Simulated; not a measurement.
Consider interstitial Na in silicon, charge state +1. Calculation: PBE, PAW (plane waves to 420 eV).

Settings: 64 host sites, the relaxed PBE lattice, a 2×2×2 k-point mesh shifted by half a step, smearing 0.01 eV, spin-restricted, no image-charge correction. Energies are static. The charge state is imposed; whether it is stable for some Fermi level was not computed. Sites that were not tried may lie lower.

Barriers: single points on a 3×3×3 k-point mesh shifted by half a step at the bands' geometries.

Relaxed starting cell (atoms counted from 1):

```xyz
65
Lattice="10.9400 0.0000 0.0000 0.0000 10.9400 0.0000 0.0000 0.0000 10.9400" Properties=species:S:1:pos:R:3 pbc="T T T"
Si    -0.0004    -0.0018     2.7897
Si    -0.0002    -0.0022     8.1543
Si    -0.0008     5.4682     2.7381
Si    -0.0004     5.4676     8.2054
Si     5.4698    -0.0015     2.7385
Si     5.4692    -0.0025     8.2055
Si     5.4693     5.4678     2.7425
Si     5.4695     5.4682     8.2016
Si     1.3782     4.1130     1.3801
Si     1.3584     4.1158     6.8232
Si     1.4505     9.4854     1.4540
Si     1.3782     9.5602     6.8271
Si     6.8204     4.1162     1.3616
Si     6.8375     4.1004     6.8398
Si     6.8256     9.5605     1.3799
Si     6.8204     9.5779     6.8230
Si     0.0007     2.7854     0.0026
Si    -0.0018     2.7348     5.4716
Si    -0.0017     8.1508     0.0019
Si    -0.0003     8.2010     5.4717
Si     5.4683     2.7349     0.0019
Si     5.4701     2.7372     5.4719
Si     5.4703     8.2007     0.0017
Si     5.4682     8.1978     5.4718
Si     1.3771     1.3763     4.1171
Si     1.4515     1.4508     9.4891
Si     1.3597     6.8205     4.1186
Si     1.3771     6.8237     9.5643
Si     6.8219     1.3584     4.1190
Si     6.8245     1.3763     9.5644
Si     6.8370     6.8360     4.1047
Si     6.8217     6.8202     9.5807
Si     2.7862    -0.0023     0.0012
Si     2.7373    -0.0016     5.4722
Si     2.7372     5.4684     0.0019
Si     2.7375     5.4680     5.4716
Si     8.1521    -0.0015     0.0015
Si     8.2018    -0.0020     5.4715
Si     8.2015     5.4679     0.0020
Si     8.2006     5.4684     5.4723
Si     4.1013     4.0999     4.1052
Si     4.1176     4.1163     9.5810
Si     4.1179     9.5786     4.1195
Si     4.1139     9.5595     9.5646
Si     9.5790     4.1163     4.1192
Si     9.5618     4.1121     9.5650
Si     9.5617     9.5603     4.1167
Si     9.4869     9.4860     9.4894
Si     2.7362     2.7340     2.7385
Si     2.7944     2.7951     8.1456
Si     2.7953     8.1433     2.7976
Si     2.7362     8.2011     8.2054
Si     8.1433     2.7945     2.7969
Si     8.2034     2.7340     8.2055
Si     8.2034     8.2012     2.7385
Si     8.1433     8.1431     8.1455
Si     4.1134     1.3748     1.3793
Si     4.1175     1.3588     6.8249
Si     4.1177     6.8203     1.3626
Si     4.1008     6.8348     6.8394
Si     9.4872     1.4503     1.4546
Si     9.5613     1.3747     6.8272
Si     9.5611     6.8230     1.3789
Si     9.5800     6.8204     6.8246
Na    -0.0009    -0.0012     0.0017
```
Cell charge +1.

End state 1 differs by these moves (Å; atoms that move under 0.08 Å are left out):

```json
[
 {"atom": "2", "element": "Si", "Δx": "-0.09", "Δy": "0.09", "Δz": "-0.03"},
 {"atom": "11", "element": "Si", "Δx": "-0.09", "Δy": "0.09", "Δz": "-0.03"},
 {"atom": "19", "element": "Si", "Δx": "-0.09", "Δy": "-0.03", "Δz": "0.09"},
 {"atom": "26", "element": "Si", "Δx": "-0.09", "Δy": "-0.03", "Δz": "0.09"},
 {"atom": "33", "element": "Si", "Δx": "0.03", "Δy": "0.09", "Δz": "0.09"},
 {"atom": "48", "element": "Si", "Δx": "0.03", "Δy": "0.09", "Δz": "0.09"},
 {"atom": "50", "element": "Si", "Δx": "-0.05", "Δy": "-0.04", "Δz": "0.05"},
 {"atom": "51", "element": "Si", "Δx": "-0.06", "Δy": "0.06", "Δz": "-0.04"},
 {"atom": "52", "element": "Si", "Δx": "0.08", "Δy": "-0.08", "Δz": "-0.08"},
 {"atom": "53", "element": "Si", "Δx": "0.06", "Δy": "-0.06", "Δz": "-0.06"},
 {"atom": "56", "element": "Si", "Δx": "0.04", "Δy": "0.06", "Δz": "0.05"},
 {"atom": "57", "element": "Si", "Δx": "0.04", "Δy": "0.06", "Δz": "0.06"},
 {"atom": "60", "element": "Si", "Δx": "0.06", "Δy": "-0.06", "Δz": "-0.06"},
 {"atom": "61", "element": "Si", "Δx": "0.08", "Δy": "-0.08", "Δz": "-0.08"},
 {"atom": "62", "element": "Si", "Δx": "-0.05", "Δy": "0.06", "Δz": "-0.04"},
 {"atom": "63", "element": "Si", "Δx": "-0.05", "Δy": "-0.04", "Δz": "0.05"},
 {"atom": "65", "element": "Na", "Δx": "1.36", "Δy": "-1.36", "Δz": "-1.36"}
]
```

Problem. What is the computed forward and backward barriers to end state 1 (PBE, PAW)?

Solution. forward 1.10 eV, backward 1.10 eV; at the saddle point atom 65 has neighbours 6 Si at 2.47 Å. The saddle point's order was not checked, and it lies on a symmetry element of the cell, where a band can be held.
